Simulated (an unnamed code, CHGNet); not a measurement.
**Tetragonal perovskite PbTiO₃: properties by level of theory**

Reference values: lattice constant a 3.88 Å (measured, 0 K, extrapolated to 0 K; as tabulated in Zhang et al. (2017), arXiv:1702.04817); lattice parameter c 4.155 Å (measured, 0 K, extrapolated to 0 K; as tabulated in Zhang et al. (2017), arXiv:1702.04817).

| level (code) | equilibrium lattice constant a (Å) | c axis length (Å) |
|---|---|---|
| CHGNet 0.3.0 | 3.802 | 5.011 |
| PBE+SOC (unnamed code) | 3.840 | 4.796 |
| PBEsol+SOC (unnamed code) | 3.849 | 4.326 |
| r²SCAN+SOC (unnamed code) | 3.840 | 4.505 |

Differences from the reference values (errors of the level alone only where the reference is corrected to a static lattice):

```tsv
level	lattice constant a (%)	lattice parameter c (%)
CHGNet 0.3.0	-2.01	+21
PBE+SOC	-1.03	+15.4
PBEsol+SOC	-0.80	+4.12
r²SCAN+SOC	-1.03	+8.42
```

Nearest: lattice constant a, not ranked (one source); lattice parameter c, not ranked (one source).

Machine-learned potentials (CHGNet 0.3.0) are trained on DFT data: a solid inside that data is no test of them.

Caveats: the PBE+SOC cell is over a tenth larger in volume than the measured one. It is still the polar P4mm phase, stretched along c: PBE is known to exaggerate the tetragonality of PbTiO₃ (supertetragonality). The unnamed code's density-functional and Hartree–Fock values are scalar-relativistic unless marked +SOC, with PAW data made under PBE.

Differences are worked out from the printed values.

Computed values are for the static lattice.

The unnamed code is a first-principles code.
